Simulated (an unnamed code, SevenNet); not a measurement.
For cubic perovskite CsPbF3, the machine-learned potential SevenNet-l3i5 (trained on PBE and PBE+U data) gives:

| Property | Result |
|---|---|
| lattice parameter a | 4.900 Å |
| bulk modulus | 41.1 GPa |

Task: What does PBE0 in the unnamed code (PAW) give for the same quantities?

Result: 
- lattice constant a: 4.865 Å (falls by 0.7 %)
- bulk modulus: 41.9 GPa (increases by 1.9 %)

Changes are worked out from the printed values.

Unless a cell is named, each level is at its own relaxed cell (SevenNet-l3i5 23.53, PBE0 23.03 Å³/atom).

Levels without +SOC leave out spin–orbit coupling, which shifts energies and cells of such heavy elements.

Caveats: the relaxation could not lower the start's symmetry, so the cell can be a saddle point above a distorted one (SevenNet-l3i5, PBE0). The unnamed code's density-functional and Hartree–Fock values are scalar-relativistic unless marked +SOC, with PAW data made under PBE.

The unnamed code is a program for electronic structure.
